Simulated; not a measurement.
# BeS, response to strain

Base system: BeS in the zinc blende structure (space group F-43m, No. 216; a = 4.876 Å). Axes: x, y, z lie along the cube axes.

Strains are applied to the cell and any free atomic positions relax; under biaxial strain the out-of-plane vector relaxes too.

Calculations: PBE (PAW, no spin-orbit coupling), earlier PAW set.

Notes on the quantities. energy relative to the base: free energy F.

```json
[
 {"case": "base", "volume per atom": "14.49 Å³", "energy relative to the base": "0 meV/atom", "gap character": "indirect, Γ → X"},
 {"case": "biaxial strain +1.23 %, plane normal [110], relaxed out of plane", "volume per atom": "14.77 Å³", "energy relative to the base": "+2.9 meV/atom", "gap character": "indirect, Γ → T"},
 {"case": "isotropic strain −5.34 %", "volume per atom": "12.29 Å³", "energy relative to the base": "+126 meV/atom", "gap character": "indirect, Γ → X"},
 {"case": "uniaxial strain ε_zz = −3.61 %", "volume per atom": "13.97 Å³", "energy relative to the base": "+9.5 meV/atom", "gap character": "indirect, Γ → M"},
 {"case": "tensor shear ε_yz = −1.84 %", "volume per atom": "14.48 Å³", "energy relative to the base": "+5.0 meV/atom", "gap character": "indirect, Γ → X"}
]
```

A biaxial case was relaxed in a doubled cell and then solved in the primitive one. No phonon test of stability was made. Labels are those of the standard path for the cell's own space group.
